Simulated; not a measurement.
Cost and result by functional for the adsorption energy of N on the 1x1 (111) surface of fcc Au (the real clean face reconstructs), one in a 2x2 cell, started at the site 'bridge Au-Au (span 2.9 Å)', in the program (plane waves, PAW). Single points on the PBE structure, on one kind of machine; costs are rough ratios of the slab run's core time (references not counted) to the cheapest single point. r2SCAN's cost holds its higher cutoff (500 against 420 eV). Differences are taken against r2SCAN for comparison alone: no measured value is at hand, so the table doesn't rank accuracy.

Set-up: 17 atoms, 7.2 Å thick at the start under the adsorbate (thin: gaps and levels are the slab's own); mesh 6x6x1; 0.1 eV smearing; dipole correction on; 8 atoms held, the rest relaxed; start symmetry kept, larger cells not searched; spin-polarised, no spin-orbit, no U, no dispersion correction. The starting moment vanished. At the end it is bonded to 3 Au. In PBE it is, or lies within 0.03 eV of, the lowest of the starts that converged. These notes are the PBE run's. r2SCAN: The program's check for a lower electronic state was not made. Adsorption energies are against ½ N2(g). A negative adsorption energy means that the adsorbate is more stable on the surface than in its reference.

```tsv
functional	relative cost	adsorption energy (eV)	less r2SCAN (eV)
RPBE	1	2.84	0.29
r2SCAN	2	2.55	0.00
PBE (the relaxed run's value)	–	2.55	0.01
```

The values span 0.29 eV, while the single points' costs differ by a factor of roughly 2. Differences are of unrounded values.

The program is a quantum-chemistry and plane-wave code.
